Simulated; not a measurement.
**BeS: uniaxial strain ε_yy = +3.66 %**

Base system: BeS in the zinc blende structure (space group F-43m, No. 216; a = 4.876 Å). Axes: x, y, z lie along the cube axes.

Now apply this change: the cell is stretched by 3.66 % along y with no lateral relaxation, atoms relaxed at fixed cell.

Method: PBE, PAW, 420 eV (no spin-orbit coupling). Settings: 12×12×12 k-points, 0.05 eV Fermi–Dirac smearing.

```tsv
quantity	base	changed	shift
space group	F-43m (No. 216)	I-4m2 (No. 119)	–
shortest interatomic distance	2.111 Å	2.137 Å	+0.026 Å
energy relative to the base (free energy F)	0 meV/atom	+9.3 meV/atom	+9.3 meV/atom
band gap	3.15 eV	3.07 eV	-0.08 eV
gap character	–	indirect, Γ → X	–
smallest direct gap	5.61 eV	5.38 eV	-0.23 eV
electron mass	0.84 mₑ along k, 0.29 mₑ across (at X)	0.83 mₑ along k, 0.30 mₑ across (at X)	–
valence-band top at Γ (three highest levels, from the VBM)	0.00, 0.00, 0.00 eV	0.00, 0.00, -0.20 eV	–
valley order (the lowest conduction-band minima on the path, energy above the VBM, named in the base's zone)	X along ⟨100⟩ 3.15 eV	X along [001] 3.07 eV; X along [010] 3.34 eV	–
stress (xx, yy, zz, yz, xz, xy; compression positive)	–	(-1.93, -5.53, -1.93, 0.00, 0.00, 0.00) GPa	–
```

Final structure:

```
CELL_PARAMETERS angstrom
      0.00000     2.52722     2.43799
      2.43799     0.00000     2.43799
      2.43799     2.52722     0.00000
ATOMIC_POSITIONS crystal
  S  0.75000 0.75000 0.75000
  Be 0.00000 0.00000 0.00000
```

Effective masses come from finite differences of ±0.01 Å⁻¹. Along k means along the line from Γ to the band edge. Stability against distortions was not tested. k-point labels follow each cell's own Brillouin zone.
